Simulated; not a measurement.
# MgO: response to strain

The parent structure is MgO in the rock salt structure (space group Fm-3m, No. 225; a = 4.204 Å). Axes: x, y, z lie along the cube axes.

Strains are applied to the cell and any free atomic positions relax; under biaxial strain the out-of-plane vector relaxes too.

Computed with DFT with r2SCAN, PAW potentials and a 500 eV plane-wave cutoff, without spin-orbit coupling.

Candidates:
(a) biaxial strain −0.14 %, plane normal [111], relaxed out of plane
(b) uniaxial strain ε_zz = +2.59 %
(c) uniaxial strain ε_xx = +4.97 %

Notes on the quantities. energy relative to the base: free energy F.

Q: Order them by energy relative to the base, lowest first.

A: (a) biaxial strain −0.14 %, plane normal [111], relaxed out of plane (0.0 meV/atom), (b) uniaxial strain ε_zz = +2.59 % (+5.4 meV/atom), (c) uniaxial strain ε_xx = +4.97 % (+18 meV/atom)

Whether these cells are dynamically stable was not tested.
